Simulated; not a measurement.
A computed series for GaCuSe2: response to strain

Base system: GaCuSe$_{2}$ in the chalcopyrite structure (space group I-42d, No. 122).

```
GaCuSe2
1.0
   -2.75419     2.75419     5.48075
    2.75419    -2.75419     5.48075
    2.75419     2.75419    -5.48075
Ga Cu Se
2 2 4
Direct
  0.50000   0.50000   0.00000
  0.25000   0.75000   0.50000
  0.00000   0.00000   0.00000
  0.75000   0.25000   0.50000
  0.87500   0.88412   0.50912
  0.11588   0.62500   0.99088
  0.37500   0.36588   0.49088
  0.63412   0.12500   0.00912
```

Cartesian axes are those of the cell as printed.

Strains are applied to the cell and any free atomic positions relax.

Level of theory: LDA, PAW, cutoff 420 eV, no spin-orbit coupling.

Notes on the quantities. energy relative to the base: free energy F.

```json
[
 {"change": "base", "energy relative to the base": "0 meV/atom", "volume per atom": "20.79 Å³", "band gap": "0.17 eV"},
 {"change": "uniaxial strain ε_zz = −3.00 %", "energy relative to the base": "+6.3 meV/atom", "volume per atom": "20.16 Å³", "band gap": "0.28 eV"},
 {"change": "uniaxial strain ε_zz = −2.25 %", "energy relative to the base": "+3.5 meV/atom", "volume per atom": "20.32 Å³", "band gap": "0.25 eV"},
 {"change": "uniaxial strain ε_zz = −1.50 %", "energy relative to the base": "+1.6 meV/atom", "volume per atom": "20.48 Å³", "band gap": "0.22 eV"},
 {"change": "uniaxial strain ε_zz = −0.75 %", "energy relative to the base": "+0.4 meV/atom", "volume per atom": "20.63 Å³", "band gap": "0.20 eV"}
]
```

Stability against distortions was not tested. The final runs are not spin-polarised. A zero or small gap of GaCuSe2 can be the functional's error rather than a property of the material.
